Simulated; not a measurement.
# EuO, pressure series

Start from EuO in the rock salt structure (space group Fm-3m, No. 225; a = 5.0616 Å; ferromagnetic).

Cell and atoms are relaxed at each pressure.

The values are results of an electronic-structure code, PBE, PAW, cutoff 420 eV, scalar-relativistic without spin-orbit coupling, not measurements.

| pressure (GPa) | volume per atom (Å³/atom) |
|---|---|
| -2 | 16.567 |
| -1 | 16.382 |
| 0 | 16.210 |
| 0.3 | 16.162 |
| 1.5 | 15.969 |
| 3 | 15.745 |
| 5 | ? |
| 7.5 | 15.158 |
| 10 | 14.879 |

Task: Fit the third-order Birch–Murnaghan form P(V) = (3B₀/2)[(V₀/V)^(7/3) − (V₀/V)^(5/3)]·[1 + (3/4)(B₀′ − 4)((V₀/V)^(2/3) − 1)] (squares taken in P) to the rows shown and predict the withheld row.

Result: Least squares on the printed values gives V₀ = 16.210 Å³/atom, B₀ = 96.5 GPa, B₀′ = 4.4; this predicts 15.470 Å³/atom, and the run gives 15.470 Å³/atom, in agreement.

Other magnetic orders, which the real material may have, were not ruled out. The state of the 4f shell was not checked for lower solutions. Load acts through the strain it causes; cell and atoms are relaxed under it. Stability against distortions was not tested. Competing high-pressure phases were not computed. No Hubbard U is applied, and correlation can decide whether such a compound is a metal.
